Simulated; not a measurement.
Start of a relaxation of (BeTe)4/(CdS)5 zinc blende (111) superlattice on CdS (CdS held in this type, which need not be the stable form):

```xyz
18
Lattice="4.1908 0.0000 0.0000 -2.0954 3.6293 0.0000 0.0000 0.0000 29.6987" Properties=species:S:1:pos:R:3 pbc="T T T"
Be     0.0000     0.0000     0.0000
Te     0.0000     0.0000     2.3606
Be     0.0000     2.4196     3.1475
Te     0.0000     2.4196     5.5082
Be     2.0954     1.2098     6.2950
Te     2.0954     1.2098     8.6557
Be     0.0000     0.0000     9.4426
Te     0.0000     0.0000    11.8032
Cd     0.0000     2.4196    12.6244
S      0.0000     2.4196    15.1906
Cd     2.0954     1.2098    16.0461
S      2.0954     1.2098    18.6123
Cd     0.0000     0.0000    19.4678
S      0.0000     0.0000    22.0341
Cd     0.0000     2.4196    22.8895
S      0.0000     2.4196    25.4558
Cd     2.0954     1.2098    26.3112
S      2.0954     1.2098    28.8775
```

The numbers are results of PBE (plane waves to 420 eV, PAW), not measurements. No spin–orbit coupling. Its k-point mesh 9×9×1, Fermi–Dirac width 0.01 eV.

Held fixed: cell quantities a, b, angles; free forces relaxed under 0.02 eV/Å.

What does it relax into, and how much energy is released?

The energy falls by 0.790 eV, and the end has space group P3m1, which the start had and the run cannot lower.

```xyz
18
Lattice="4.1908 0.0000 0.0000 -2.0954 3.6293 0.0000 0.0000 0.0000 30.1434" Properties=species:S:1:pos:R:3 pbc="T T T"
Be     0.0000     0.0000    -0.2452
Te     0.0000     0.0000     2.1829
Be     0.0000     2.4196     2.9402
Te     0.0000     2.4196     5.3900
Be     2.0954     1.2098     6.1563
Te     2.0954     1.2098     8.6068
Be     0.0000     0.0000     9.3641
Te     0.0000     0.0000    11.7992
Cd     0.0000     2.4196    13.1304
S      0.0000     2.4196    15.6601
Cd     2.0954     1.2098    16.5296
S      2.0954     1.2098    19.0818
Cd     0.0000     0.0000    19.9513
S      0.0000     0.0000    22.5058
Cd     0.0000     2.4196    23.3750
S      0.0000     2.4196    25.9291
Cd     2.0954     1.2098    26.8054
S      2.0954     1.2098    29.3736
```
